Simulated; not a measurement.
Starting geometry of a relaxation of a model of amorphous Zr15O31 on silicon (001), as a relaxation without the moments of this run left it. It is a model cell: composition and starting density were chosen by hand.

```
Zr15O31Si36
1.0
    7.73575     0.00000     0.00000
    0.00000     7.73575     0.00000
    0.00000     0.00000    23.58590
Si Zr O
36 15 31
Direct
  0.91500   0.99717   0.01493
  0.06364   0.48244   0.02102
  0.60286   0.99610   0.02385
  0.48932   0.48100   0.01869
  0.00547   0.23174   0.07489
  0.00701   0.74940   0.06800
  0.52239   0.23735   0.07773
  0.51681   0.74176   0.07083
  0.26070   0.23655   0.13041
  0.25921   0.74810   0.12606
  0.76528   0.24902   0.13652
  0.76291   0.72722   0.12992
  0.25652   0.98963   0.18748
  0.25523   0.49712   0.18431
  0.75731   0.98360   0.18658
  0.76193   0.49523   0.19372
  0.00578   0.99099   0.24444
  0.01643   0.50167   0.24775
  0.50394   0.98918   0.24450
  0.49933   0.49704   0.24484
  0.00434   0.24338   0.30043
  0.00901   0.75237   0.30620
  0.49640   0.24333   0.30018
  0.49520   0.74425   0.30400
  0.24850   0.23704   0.35943
  0.25376   0.74251   0.36685
  0.74896   0.26446   0.35431
  0.74804   0.76028   0.35842
  0.25724   0.99973   0.42343
  0.22388   0.47828   0.41950
  0.75059   0.01998   0.41230
  0.74137   0.51203   0.41370
  0.99234   0.96872   0.46919
  0.96652   0.42443   0.47300
  0.51626   0.05493   0.47458
  0.48552   0.47624   0.46746
  0.35314   0.33191   0.76776
  0.49001   0.97462   0.91453
  0.93192   0.96733   0.89337
  0.11600   0.05209   0.69609
  0.17457   0.55374   0.67822
  0.54541   0.62576   0.87837
  0.92294   0.65465   0.77876
  0.78403   0.22332   0.54286
  0.44537   0.76902   0.58745
  0.64576   0.49201   0.66831
  0.70791   0.05848   0.69029
  0.42509   0.82682   0.75440
  0.79106   0.35414   0.90319
  0.93261   0.76278   0.57557
  0.21820   0.29544   0.91649
  0.91937   0.12286   0.73783
  0.72869   0.79772   0.90519
  0.70768   0.27281   0.62357
  0.13083   0.48898   0.76989
  0.96899   0.76359   0.49087
  0.01468   0.22579   0.87072
  0.89708   0.56702   0.68983
  0.69347   0.83637   0.74604
  0.27709   0.45457   0.99527
  0.70268   0.11778   0.88252
  0.92474   0.47020   0.54431
  0.59442   0.46328   0.95628
  0.22030   0.29451   0.67964
  0.77900   0.50975   0.83394
  0.41890   0.82697   0.83952
  0.91485   0.96279   0.64123
  0.99188   0.44566   0.95454
  0.18003   0.71735   0.60390
  0.53707   0.27294   0.49593
  0.45841   0.60991   0.52063
  0.16331   0.79517   0.72162
  0.46898   0.93098   0.66499
  0.38270   0.39275   0.85538
  0.02102   0.81623   0.83366
  0.69597   0.68428   0.60579
  0.57458   0.98096   0.53869
  0.58945   0.27754   0.72690
  0.23635   0.04073   0.92480
  0.96903   0.03991   0.53814
  0.43361   0.56695   0.72342
  0.30632   0.07703   0.76450
```

Calculation: PBE, scalar-relativistic without spin-orbit coupling (plane waves to 420 eV, PAW). Sampling: a 2×2×1 Γ-centred mesh; Fermi-Dirac width 0.01 eV; collinear spin, started from moments on atoms (at the end a net moment of 0.6 μB). The cell may change along c alone.

Neighbours within Si-Si 2.60 Å, Si-Zr 2.93 Å, Si-O 1.96 Å, Zr-Zr 3.41 Å, Zr-O 2.68 Å, O-O 1.58 Å count as bonded. Two cations that share two anions don't count as bonded, nor two that share one unless they lie closer than Si-Si 2.38 Å, Si-Zr 2.85 Å, Zr-Zr 3.32 Å.

Task: What does the relaxation do?

Result: The energy falls by 0 meV/atom in 9 steps, and the largest force component goes from 0.09 to 0.029 eV/Å. The calculation finished and met its thresholds. The volume changes by -0.1 %, to 1410.1 Å³ (the energy change holds a step of up to some meV/atom where a fresh plane-wave basis is taken at the new cell). Stress components of up to 1.3 GPa stay. Mean coordination at one set of cut-offs (metal atoms count anions alone where O, N, F or Cl are present; crystal and film together): Si 4.00 to 4.00, Zr 5.33 to 5.33, O 2.94 to 2.94.

Task: Which 12 atoms move most, and how (Å, apart from the cell's own change and a common shift)?

Result: 
| atom | dx | dy | dz |
|---|---|---|---|
| Zr42 | 0.04 | 0.00 | 0.08 |
| O66 | 0.07 | -0.03 | -0.04 |
| O65 | -0.02 | 0.05 | -0.02 |
| O53 | 0.03 | 0.01 | 0.04 |
| O81 | 0.03 | 0.00 | 0.04 |
| O57 | 0.01 | 0.02 | -0.03 |
| O79 | -0.01 | -0.01 | -0.04 |
| Zr43 | 0.03 | 0.00 | -0.01 |
| Zr48 | 0.01 | 0.01 | -0.03 |
| O63 | 0.00 | -0.01 | 0.03 |
| O61 | 0.01 | 0.00 | -0.03 |
| O58 | 0.02 | -0.01 | -0.02 |
